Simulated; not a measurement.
Start of a relaxation of (ZnO)11/(CdO)1 wurtzite (0001) superlattice on CdO (CdO held in this type, which need not be the stable form):

```yaml
crystal:
  lattice:
    - [3.66995, 0.00000, 0.00000]
    - [-1.83498, 3.17827, 0.00000]
    - [0.00000, 0.00000, 29.52597]
  atoms:
    - { symbol: Zn, position: [0.33333, 0.66667, 0.00000] }
    - { symbol: O, position: [0.33333, 0.66667, 0.06165] }
    - { symbol: Zn, position: [0.66667, 0.33333, 0.08199] }
    - { symbol: O, position: [0.66667, 0.33333, 0.14364] }
    - { symbol: Zn, position: [0.33333, 0.66667, 0.16397] }
    - { symbol: O, position: [0.33333, 0.66667, 0.22562] }
    - { symbol: Zn, position: [0.66667, 0.33333, 0.24596] }
    - { symbol: O, position: [0.66667, 0.33333, 0.30761] }
    - { symbol: Zn, position: [0.33333, 0.66667, 0.32794] }
    - { symbol: O, position: [0.33333, 0.66667, 0.38960] }
    - { symbol: Zn, position: [0.66667, 0.33333, 0.40993] }
    - { symbol: O, position: [0.66667, 0.33333, 0.47158] }
    - { symbol: Zn, position: [0.33333, 0.66667, 0.49191] }
    - { symbol: O, position: [0.33333, 0.66667, 0.55357] }
    - { symbol: Zn, position: [0.66667, 0.33333, 0.57390] }
    - { symbol: O, position: [0.66667, 0.33333, 0.63555] }
    - { symbol: Zn, position: [0.33333, 0.66667, 0.65588] }
    - { symbol: O, position: [0.33333, 0.66667, 0.71754] }
    - { symbol: Zn, position: [0.66667, 0.33333, 0.73787] }
    - { symbol: O, position: [0.66667, 0.33333, 0.79952] }
    - { symbol: Zn, position: [0.33333, 0.66667, 0.81986] }
    - { symbol: O, position: [0.33333, 0.66667, 0.88151] }
    - { symbol: Cd, position: [0.66667, 0.33333, 0.90585] }
    - { symbol: O, position: [0.66667, 0.33333, 0.97967] }
```

Method: PBE (plane waves to 420 eV, PAW). Spin–orbit coupling is left out. Its k-point mesh 12×12×1, Fermi–Dirac width 0.01 eV.

Held fixed: cell quantities a, b, angles; free forces relaxed under 0.02 eV/Å.

What does it relax into, and how much energy is released?

The energy falls by 2.883 eV, and the end has space group P-6m2.

```yaml
crystal:
  lattice:
    - [3.66995, 0.00000, 0.00000]
    - [-1.83498, 3.17827, 0.00000]
    - [0.00000, 0.00000, 25.94056]
  atoms:
    - { symbol: Zn, position: [0.33333, 0.66667, 0.99070] }
    - { symbol: O, position: [0.33333, 0.66667, 0.07271] }
    - { symbol: Zn, position: [0.66667, 0.33333, 0.07298] }
    - { symbol: O, position: [0.66667, 0.33333, 0.15445] }
    - { symbol: Zn, position: [0.33333, 0.66667, 0.15438] }
    - { symbol: O, position: [0.33333, 0.66667, 0.23602] }
    - { symbol: Zn, position: [0.66667, 0.33333, 0.23605] }
    - { symbol: O, position: [0.66667, 0.33333, 0.31765] }
    - { symbol: Zn, position: [0.33333, 0.66667, 0.31762] }
    - { symbol: O, position: [0.33333, 0.66667, 0.39926] }
    - { symbol: Zn, position: [0.66667, 0.33333, 0.39921] }
    - { symbol: O, position: [0.66667, 0.33333, 0.48087] }
    - { symbol: Zn, position: [0.33333, 0.66667, 0.48082] }
    - { symbol: O, position: [0.33333, 0.66667, 0.56250] }
    - { symbol: Zn, position: [0.66667, 0.33333, 0.56243] }
    - { symbol: O, position: [0.66667, 0.33333, 0.64406] }
    - { symbol: Zn, position: [0.33333, 0.66667, 0.64412] }
    - { symbol: O, position: [0.33333, 0.66667, 0.72579] }
    - { symbol: Zn, position: [0.66667, 0.33333, 0.72556] }
    - { symbol: O, position: [0.66667, 0.33333, 0.80666] }
    - { symbol: Zn, position: [0.33333, 0.66667, 0.80778] }
    - { symbol: O, position: [0.33333, 0.66667, 0.89935] }
    - { symbol: Cd, position: [0.66667, 0.33333, 0.89926] }
    - { symbol: O, position: [0.66667, 0.33333, 0.99186] }
```
